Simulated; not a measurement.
## Response to strain in NiSb

The parent structure is NiSb in the NiAs type structure (space group P6_3/mmc, No. 194; a = 3.9806 Å, c = 5.1526 Å; not spin-polarised; relaxed with 0.1 eV smearing). Axes: x lies along a and z along c of the hexagonal cell.

Strains are applied to the cell and any free atomic positions relax; under biaxial strain the out-of-plane vector relaxes too.

Levels (PAW): PBE (420 eV, no SOC); PBEsol (420 eV, scalar-relativistic without spin-orbit coupling).

The base cell above is that of PBE; each level relaxes its own structures.

Notes on the quantities. pressure: mean of the normal stresses, compression positive.

| case | pressure, PBE | pressure, PBEsol |
|---|---|---|
| biaxial strain −4.25 %, plane normal [001], relaxed out of plane | 6.0 GPa | 6.9 GPa |
| biaxial strain −2.97 %, plane normal [001], relaxed out of plane | 4.1 GPa | [?] |
| biaxial strain +4.36 %, plane normal [001], relaxed out of plane | -4.9 GPa | [?] |
| isotropic strain −0.60 % | 2.1 GPa | 2.4 GPa |
| isotropic strain +2.24 % | -6.3 GPa | -7.3 GPa |
| uniaxial strain ε_zz = +4.45 % | -4.2 GPa | [?] |

Q: What belongs in the blanks?

A: 
- biaxial strain −2.97 %, plane normal [001], relaxed out of plane, pressure, PBEsol: 4.8 GPa
- biaxial strain +4.36 %, plane normal [001], relaxed out of plane, pressure, PBEsol: -5.6 GPa
- uniaxial strain ε_zz = +4.45 %, pressure, PBEsol: -4.9 GPa

The two levels differ by at most about 1.0 GPa. They put the cases in the same order.

Stability against distortions was not tested. Seeded moments were not kept for the base. The final runs are not spin-polarised.
